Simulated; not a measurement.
**A computed series for Ir: response to strain**

Consider Ir in the fcc (Cu type) structure (space group Fm-3m, No. 225; a = 3.872 Å; relaxed with 0.1 eV smearing). Axes: x, y, z lie along the cube axes.

Strains are applied to the cell and any free atomic positions relax; under biaxial strain the out-of-plane vector relaxes too.

All numbers come from Kohn–Sham DFT with the PBE functional, run with PAW and 420 eV plane waves, scalar-relativistic without spin-orbit coupling.

Candidates:
(a) biaxial strain +1.25 %, plane normal [111], relaxed out of plane
(b) biaxial strain −0.83 %, plane normal [111], relaxed out of plane
(c) biaxial strain −1.67 %, plane normal [111], relaxed out of plane
(d) biaxial strain +0.42 %, plane normal [111], relaxed out of plane
(e) biaxial strain +2.08 %, plane normal [111], relaxed out of plane

Order them by out-of-plane strain, lowest first.

(e) biaxial strain +2.08 %, plane normal [111], relaxed out of plane (-1.05 %), (a) biaxial strain +1.25 %, plane normal [111], relaxed out of plane (-0.63 %), (d) biaxial strain +0.42 %, plane normal [111], relaxed out of plane (-0.21 %), (b) biaxial strain −0.83 %, plane normal [111], relaxed out of plane (+0.43 %), (c) biaxial strain −1.67 %, plane normal [111], relaxed out of plane (+0.87 %)

Whether these cells are dynamically stable was not tested. All final runs are without spin polarisation.
